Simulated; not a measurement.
Consider CsPbCl₃ in the cubic perovskite structure (space group Pm-3m, No. 221).

```
CELL_PARAMETERS angstrom
      5.73561     0.00000     0.00000
      0.00000     5.73561     0.00000
      0.00000     0.00000     5.73561
ATOMIC_POSITIONS crystal
  Cs 0.00000 0.00000 0.00000
  Pb 0.50000 0.50000 0.50000
  Cl 0.50000 0.00000 0.50000
  Cl 0.00000 0.50000 0.50000
  Cl 0.50000 0.50000 0.00000
```

Cartesian axes are those of the cell as printed.

Method: plane-wave PAW DFT at the PBE level (unnamed code 420 eV), no SOC.

Before the change:

Band gap: 2.21 eV

It is then changed as follows: the cell is stretched by 1.20 % along z with no lateral relaxation, atoms relaxed at fixed cell.

Question: Predict the new electron mass.

Answer: The electron mass amounts to 0.12 mₑ along z, 0.94 mₑ across (at R).

Question: How does this affect the band gap?

Answer: The band gap drops by 0.01 eV (2.21 eV → 2.20 eV).

Question: How does this affect the energy relative to the base?

Answer: The energy goes up by 0.8 meV/atom.

Question: Estimate the effect on the stress.

Answer: The stress (xx, yy, zz, yz, xz, xy; compression positive) comes out as (-0.10, -0.10, -0.55, 0.00, 0.00, 0.00) GPa.

With Pb present, leaving out spin-orbit coupling can change the band edges. The cells carry an imposed strain or load. Effective masses come from finite differences of ±0.01 Å⁻¹. Whether these cells are dynamically stable was not tested. Many cubic perovskites are stable only at high temperature; tilts and polar distortions were not tested. This is not the structure that CsPbCl3 has at room temperature and ambient pressure.
